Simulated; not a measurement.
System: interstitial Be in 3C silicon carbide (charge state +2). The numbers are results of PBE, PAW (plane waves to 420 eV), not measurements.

Settings: 64 host sites, the relaxed PBE lattice, a 2×2×2 k-point mesh shifted by half a step, smearing 0.01 eV, spin-restricted, no image-charge correction. Energies are static. The charge state is imposed; whether it is stable for some Fermi level was not computed. Sites that were not tried may lie lower.

Barriers: single points on a 3×3×3 k-point mesh shifted by half a step at the bands' geometries.

The only route run: Be moves alone to another site; the atom moves 3.10 Å along (0.00, 0.50, 0.50) of the unit cell; the moving atom starts with neighbours 4 C at 1.84; 6 Si at 2.30 Å and ends with 4 C at 1.84; 6 Si at 2.30 Å. Its barrier is 2.45 eV. The program found a first-order saddle point. The defect has 12 equivalent sites to jump to, 3.10 Å away. Attempt frequency: take 10 THz as a typical guess.

Estimate the defect's diffusion coefficient at 300 K, how far it wanders in 1 min, and how much an error of 0.1 eV in the barrier would matter.

kT = 0.0259 eV, so each jump happens at Γ = ν exp(−E/kT) = 1.0e13 × exp(−94.77) ≈ 6.9e-29 s⁻¹. For uncorrelated jumps in a cubic host D = z λ² Γ / 6 = 12 × (3.10 Å)² × 6.9e-29 / 6 ≈ 1.3e-43 cm²/s. The root-mean-square distance is √(6Dt) ≈ 7e-14 nm, less than one jump, so by this route the defect is frozen in; a route that was not run may be faster. An error of 0.1 eV changes D by a factor exp(0.1/kT) ≈ 48, and the distance by its square root. This is the isolated defect's own diffusivity; trapping, its concentration and zero-point motion are left out.
